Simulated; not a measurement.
Take Mg₂Sn (space group Fm-3m, No. 225; relaxed with 0.1 eV smearing) as the base.

```yaml
crystal:
  lattice:
    - [0.00000, 3.40879, 3.40879]
    - [3.40879, 0.00000, 3.40879]
    - [3.40879, 3.40879, 0.00000]
  atoms:
    - { symbol: Mg, position: [0.25000, 0.25000, 0.25000] }
    - { symbol: Mg, position: [0.75000, 0.75000, 0.75000] }
    - { symbol: Sn, position: [0.00000, 0.00000, 0.00000] }
```

Cartesian axes are those of the cell as printed.

All numbers come from PBE (plane waves to 420 eV, PAW, no SOC).

The change: tensile biaxial strain of 2.50 % in the plane normal to [111], as in epitaxy on a mismatched substrate; the out-of-plane cell vector and the atoms relax.

Q: Predict the new ratio −ε⊥/ε∥ and in-plane stress.

A: The ratio −ε⊥/ε∥ amounts to 0.50; the mean in-plane stress (compression positive) comes out as -2.0 GPa.

Stability against distortions was not tested.

The program is an electronic-structure code.
